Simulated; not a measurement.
# Bi: element substitutions

Consider Bi in the A7 type structure (space group R-3m, No. 166).

```
Bi
1.0
    2.26661     1.30863     3.88456
   -2.26661     1.30863     3.88456
    0.00000    -2.61726     3.88456
Bi
2
Cartesian
  0.00000   0.00000   2.76406
  0.00000   0.00000   8.88960
```

Each row replaces one element on all its sites; cell and atoms are relaxed.

Calculations: PBE-D3(BJ)/PAW, no spin-orbit coupling.

| case | volume per atom | space group |
|---|---|---|
| base | 34.57 Å³ | R-3m (No. 166) |
| Bi → Si | 15.67 Å³ | Pm-3m (No. 221) |
| Bi → Ni | … | Fm-3m (No. 225) |
| Bi → Fe | … | R-3m (No. 166) |
| Bi → Sb | 29.76 Å³ | R-3m (No. 166) |

Question: Complete the table.

Answer: 
- Bi → Ni, volume per atom: 10.52 Å³
- Bi → Fe, volume per atom: 11.25 Å³

Other magnetic orders, which the real material may have, were not ruled out. No phonon test of stability was made. As relaxed here, Si and Fe are hypothetical phases, not in the database extracts checked. Ni and Fe were run ferromagnetic and kept moments of about 0.65 and 2.16 μB per atom. Si, Ni and Fe all left the A7 type on relaxing: Si became simple cubic, Ni face-centred cubic, and Fe a rhombohedral crystal with one atom per primitive cell.
